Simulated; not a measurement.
Hf interstitial in metastable polar orthorhombic HfO2

Method: PBE, PAW (plane waves to 420 eV). The supercell holds 96 host sites (2×2×2 repeats of a cell of 12 atoms), with a 2×2×2 shifted k-point sampling for the final energies. Site at the start: void with 3O nearest, no. 1. Charged cells carry a point-charge image correction with potential alignment at far atoms. Dielectric constants: PBE linear response of the host. Host gap at this level: 4.36 eV. Finite-size and sampling errors can reach tenths of an eV here. PBE underestimates the host's gap, which shifts levels and can delocalise carriers. Spin–orbit coupling is left out, which matters for these heavy elements. Each state is the lowest found from its start.

Formation energies E_f are given with the Fermi level at the valence-band maximum. Chemical conditions: Hf-rich (Δμ(Hf) = 0.00 eV; only phases computed here count, gases as isolated molecules at 0 K); O-rich (Δμ(Hf) = -10.30 eV; only phases computed here count, gases as isolated molecules at 0 K). Reference phases: Hf: hcp Hf.

The name describes the start; the neighbours show where the atoms ended.

Charges with a result: +4, +3. Others weren't obtained, and one of them could lie lower, also by skipping a charge.

```json
[
 {"charge": "+4†", "moment (μB)": "not spin-polarised", "point group": "–", "largest move off a lattice site (Å)": "0.92", "neighbours of the last Hf atom of the defect at the end (Å)": "O 2.01, O 2.02, O 2.02, O 2.04, O 2.06, O 2.10", "image correction with alignment (eV)": "2.73", "E_f, Hf-rich (eV)": "–", "E_f, O-rich (eV)": "–"},
 {"charge": "+3", "moment (μB)": "1.0", "point group": "C1", "largest move off a lattice site (Å)": "0.82", "neighbours of the last Hf atom of the defect at the end (Å)": "O 2.02, O 2.06, O 2.07, O 2.07, O 2.11, O 2.12, Hf 2.72", "image correction with alignment (eV)": "1.85", "E_f, Hf-rich (eV)": "-3.22", "E_f, O-rich (eV)": "7.08"}
]
```

† Not settled in this cell, so no level is given: charge +4: an image correction of 2.7 eV.

Point groups are those of the whole cell at tolerances of 0.03 and 0.1 Å ("near" where only the looser one holds); none is given for unsettled states.

No usable result was obtained for charge +2, +1, 0.

Flagged in the runs: a host whose relaxation on this sampling wasn't shown to rest.
